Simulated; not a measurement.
**L1₂ (Cu3Au-type) Pd3Fe**

All values below come from PBEsol (plane waves, PAW).

Run with plane-wave cutoff 520 eV, 14×14×14 k mesh, Fermi–Dirac smearing 0.05 eV, spin-polarised with parallel moments, scalar-relativistic PAW data made under PBE.

Cell (measured lattice):

```
CELL_PARAMETERS angstrom
      3.84900     0.00000     0.00000
      0.00000     3.84900     0.00000
      0.00000     0.00000     3.84900
ATOMIC_POSITIONS crystal
  Fe 0.00000 0.00000 0.00000
  Pd 0.00000 0.50000 0.50000
  Pd 0.50000 0.00000 0.50000
  Pd 0.50000 0.50000 0.00000
```
Starting moments (μB, in the order of the record's atoms Fe Pd Pd Pd): 3.0 0.0 0.0 0.0.

| Property | Result |
|---|---|
| band gap | none |
| magnetic moment (largest site, within a sphere) | 3.30 μB |

Note: cell and atoms aren't relaxed at this level (pressure -3.4 GPa).

Moments are spin moments.

Spin–orbit coupling is not included.

The computed numbers hold no vibrational or temperature effects.
